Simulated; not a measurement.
Start of a relaxation of (CdS)5/(KF)7 rock salt (001) superlattice on KF (CdS held in this type, which need not be the stable form):

```xyz
24
Lattice="3.8325 0.0000 0.0000 0.0000 3.8325 0.0000 0.0000 0.0000 32.9025" Properties=species:S:1:pos:R:3 pbc="T T T"
Cd     0.0000     0.0000     0.0000
S      1.9163     1.9163     0.0000
Cd     1.9163     1.9163     2.7865
S      0.0000     0.0000     2.7865
Cd     0.0000     0.0000     5.5730
S      1.9163     1.9163     5.5730
Cd     1.9163     1.9163     8.3595
S      0.0000     0.0000     8.3595
Cd     0.0000     0.0000    11.1460
S      1.9163     1.9163    11.1460
K      1.9163     1.9163    13.8942
F      0.0000     0.0000    13.8942
K      0.0000     0.0000    16.6042
F      1.9163     1.9163    16.6042
K      1.9163     1.9163    19.3143
F      0.0000     0.0000    19.3143
K      0.0000     0.0000    22.0242
F      1.9163     1.9163    22.0242
K      1.9163     1.9163    24.7342
F      0.0000     0.0000    24.7342
K      0.0000     0.0000    27.4442
F      1.9163     1.9163    27.4442
K      1.9163     1.9163    30.1543
F      0.0000     0.0000    30.1543
```

Computed with PBE (plane waves to 420 eV, PAW). Scalar-relativistic, without spin–orbit coupling. Its k-point mesh 8×8×1, Fermi–Dirac width 0.01 eV.

Held fixed: cell quantities a, b, angles; free forces relaxed under 0.02 eV/Å.

Q: What does it relax into, and how much energy is released?

A: The energy falls by 0.274 eV, and the end has space group P4/mmm, which the start had and the run cannot lower.

```xyz
24
Lattice="3.8325 0.0000 0.0000 0.0000 3.8325 0.0000 0.0000 0.0000 33.4433" Properties=species:S:1:pos:R:3 pbc="T T T"
Cd     0.0000     0.0000     0.1454
S      1.9163     1.9163     0.1311
Cd     1.9163     1.9163     2.8692
S      0.0000     0.0000     2.8878
Cd     0.0000     0.0000     5.6646
S      1.9163     1.9163     5.6646
Cd     1.9163     1.9163     8.4600
S      0.0000     0.0000     8.4414
Cd     0.0000     0.0000    11.1838
S      1.9163     1.9163    11.1981
K      1.9163     1.9163    14.2937
F      0.0000     0.0000    14.1990
K      0.0000     0.0000    16.9560
F      1.9163     1.9163    16.9800
K      1.9163     1.9163    19.6780
F      0.0000     0.0000    19.6720
K      0.0000     0.0000    22.3863
F      1.9163     1.9163    22.3863
K      1.9163     1.9163    25.0946
F      0.0000     0.0000    25.1006
K      0.0000     0.0000    27.8165
F      1.9163     1.9163    27.7925
K      1.9163     1.9163    30.4789
F      0.0000     0.0000    30.5736
```
